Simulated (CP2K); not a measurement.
A self-consistent single point of KCl (I4mm, 2 atoms in the cell) with CP2K.

Computed with PBE, GPW, DZVP-MOLOPT-SR-GTH basis, GTH-PBE potentials (GTH_POTENTIALS) (CP2K).

The change in words: 1 x 1 x 1 supercell, one Cl atom moved by 0.02 angstrom along a cubic axis of the rock-salt lattice (not the Cartesian z of the cell below). Reference geometry:
```
CELL_PARAMETERS angstrom
      4.43436     0.00000     0.00000
      2.21718     3.84027     0.00000
      2.21718     1.28009     3.62064
ATOMIC_POSITIONS crystal
  K  0.00000 0.00000 0.00000
  Cl 0.50000 0.50000 0.50000
```

Reference input (self-consistent single point, DFT PBE, GPW, DZVP-MOLOPT-SR-GTH basis, GTH-PBE potentials (GTH_POTENTIALS)): CUTOFF = 500 Ry; REL_CUTOFF = 50 Ry; SMEAR/METHOD = FERMI_DIRAC; ELECTRONIC_TEMPERATURE = 232.09 K; KPOINTS/SCHEME = MONKHORST-PACK 3 3 3; XC_FUNCTIONAL = PBE; K/BASIS_SET = DZVP-MOLOPT-SR-GTH-q9; K/POTENTIAL = GTH-PBE-q9; Cl/BASIS_SET = DZVP-MOLOPT-SR-GTH-q7; Cl/POTENTIAL = GTH-PBE-q7; METHOD = GPW; EPS_DEFAULT = 1e-10. This run's input differs from it in these lines:

```diff
@@ -68,3 +68,3 @@
       K        0.00000000     0.00000000     0.00000000
-      Cl       4.43435850     2.56017800     1.81031950
+      Cl       4.44849967     2.56834241     1.79877328
     &END COORD
```

Output, abridged:

```
 SCF WAVEFUNCTION OPTIMIZATION

  Step     Update method      Time    Convergence         Total energy    Change
     1 NoMix/Diag. 0.40E+00      -     2.02139323       -43.3577103806 -4.34E+01
     2 Broy./Diag. 0.40E+00      -     0.07412727       -42.9572439349  4.00E-01
     3 Broy./Diag. 0.40E+00      -     0.03739186       -43.2805566221 -3.23E-01
     4 Broy./Diag. 0.40E+00      -     0.00749825       -43.3701009009 -8.95E-02
     5 Broy./Diag. 0.40E+00      -     0.00195451       -43.3663063126  3.79E-03
     6 Broy./Diag. 0.40E+00      -     0.00035628       -43.3726638603 -6.36E-03
     7 Broy./Diag. 0.40E+00      -     0.00004386       -43.3725143925  1.49E-04
     8 Broy./Diag. 0.40E+00      -     0.00002279       -43.3725391502 -2.48E-05
     9 Broy./Diag. 0.40E+00      -     0.00000074       -43.3725552917 -1.61E-05
  *** SCF run converged in     9 steps ***

  Overlap energy of the core charge distribution:               0.00000000000000
  Self energy of the core charge distribution:                -90.83796313157626
  Core Hamiltonian energy:                                     21.34678303273540
  Hartree energy:                                              33.44807291899654
  Exchange-correlation energy:                                 -7.32944811187532
  Electronic entropic energy:                                  -0.00000000000000
  Fermi energy:                                                 0.14463132612970

  Total energy:                                               -43.37255529171964
  Total energy (extrapolated to T->0):                        -43.37255529171964

                     Mulliken Population Analysis

   [... lines left out ...]

 STRESS| Analytical stress tensor [bar]
 STRESS|                        x                   y                   z
 STRESS|      x        1.17409321387E+04   3.33977967256E+01  -4.71960512565E+01
 STRESS|      y        3.33977967256E+01   1.17025648342E+04  -2.71005663820E+01
 STRESS|      z       -4.71960512565E+01  -2.71005663820E+01   1.17218510369E+04
 STRESS| 1/3 Trace                                             1.17217826700E+04
```

The run converged in 9 iterations. Against the reference run the free energy hardly moves (within 1 meV/atom), the pressure stays at 1.17 GPa, the largest force goes from 0.000 to 0.030 eV/Å and the gap on the mesh stays at 5.215 eV.

The starting cell has typed, rounded lattice constants, without a prior relaxation at this level. Its lattice was rescaled by up to half a per cent. For this run, on top of that: 1 x 1 x 1 supercell, one Cl atom moved by 0.02 angstrom along a cubic axis. Values carry the incompleteness of an atom-centred basis.
